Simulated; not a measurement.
H2 on the (0001) surface of corundum (every outer O closed by H; a constructed slab, bottom: 3 O), one in a cell of 20 Å², energies for each. Energies are against H2(g), without zero-point or thermal terms; each row is named by its start (#2, #3: further inequivalent places of a kind).

Host crystal: corundum, with a band gap (PBE, scalar-relativistic without spin-orbit coupling).

Level of theory: PBE with D3(BJ) dispersion (plane waves to 420 eV, PAW).

Slab: 26 atoms, 8.3 Å thick at the start with caps and adatoms under the adsorbate (thin: gaps and levels are the slab's own); k 5x5x1, smearing 0.01 eV, dipole-corrected; 11 atoms held, the rest relaxed; each run with such symmetry as its start has; no spin, no spin-orbit, no U.

A negative adsorption energy means that the adsorbate is more stable on the surface than in its reference. Starts that drift may end in the same place. Heights count from the host atoms within 0.3 Å of the top one.

```csv
starting site,E_ads (eV),height (Å),nearest host atom (Å),bonded to,change of the vacuum step (eV),lateral drift (Å)
top H,-0.11,2.07,H 2.42,none within bonding distance,0.09,1.6
top H #2,-0.10,1.52,H 2.16,none within bonding distance,0.08,1.5
top H #3,-0.11,1.42,H 2.25,none within bonding distance,0.18,1.5
```
